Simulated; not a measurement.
What biaxial strain +2.50 %, plane normal [111], relaxed out of plane does to BeS

The parent structure is BeS in the zinc blende structure (space group F-43m, No. 216; a = 4.8761 Å). Axes: x, y, z lie along the cube axes.

Perturbation: biaxial strain +2.50 %, plane normal [111], relaxed out of plane (Cartesian); in-plane vectors clamped, the third vector and the atoms free.

Method: PBE, no spin-orbit coupling. k-mesh 12×12×12 (Γ-centred); smearing 0.05 eV (Fermi–Dirac).

| quantity | base | changed | shift |
|---|---|---|---|
| volume per atom | 14.49 Å³ | 15.09 Å³ | +0.60 Å³ |
| space group | F-43m (No. 216) | R3m (No. 160) | – |
| shortest interatomic distance | 211.1 pm | 210.9 pm | -0.2 pm |
| energy relative to the base (free energy F) | 0 meV/atom | +12 meV/atom | +12 meV/atom |
| pressure (mean of the normal stresses, compression positive) | 0.00 GPa | -3.41 GPa | -3.41 GPa |
| band gap | 3.15 eV | 3.08 eV | -0.07 eV |
| gap character | – | indirect, Γ → F | – |
| smallest direct gap | 5.61 eV | 5.12 eV | -0.49 eV |
| hole mass | – | 0.22 mₑ out of plane, 1.2 mₑ in plane (at Γ) | – |
| valence-band top at Γ (three highest levels, from the VBM) | 0.00, 0.00, 0.00 eV | 0.00, -0.20, -0.20 eV | – |
| out-of-plane strain | – | -0.91 % | – |
| ratio −ε⊥/ε∥ | – | 0.36 | – |
| mean in-plane stress (compression positive) | – | -5.1 GPa | – |

Effective masses come from finite differences of ±0.01 Å⁻¹. No phonon test of stability was made. k-point labels follow each cell's own Brillouin zone.
